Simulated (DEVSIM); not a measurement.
Structure: Mo/ZrO2/n-Ge capacitor, at 400 K.

Layer 1 from the left is ZrO2, thickness (nm) 2.90. Layer 2 from the left is Ge, thickness (nm) 610, Nd (cm⁻³) 9.6e17.

Metal gate on the left, work function 4.6 eV. Fixed charge at the semiconductor interface 1.2e10 cm⁻² (in units of +e); no interface traps.

Constants are typed, rounded textbook-type inputs, not results; the design itself was drawn at random and stands for no fabricated device. Values at 300 K; Nc and Nv go as T^1.5, mobilities as T to minus their exponent, the gap by Varshni's rule with the affinity fixed.

ZrO2: gap (eV) 5.7, affinity (eV) 2.6, permittivity 25. Ge: gap (eV) 0.664, affinity (eV) 4, permittivity 16, Nc (cm⁻³) 1.04e19, Nv (cm⁻³) 6e18, Varshni α (eV/K) 0.000477, Varshni β (K) 235.

Simulated with DEVSIM: 1D Poisson equation in equilibrium, Boltzmann statistics, complete ionisation; no quantum confinement or tunnelling. Metal contacts follow the ideal Schottky-Mott rule: no Fermi-level pinning, no interface dipoles.

What does the simulation give for the threshold voltage (band bending 2φF), the minimum of the low-frequency capacitance?

threshold voltage (band bending 2φF) 0.00 V; minimum of the low-frequency capacitance 0.573 μF/cm².
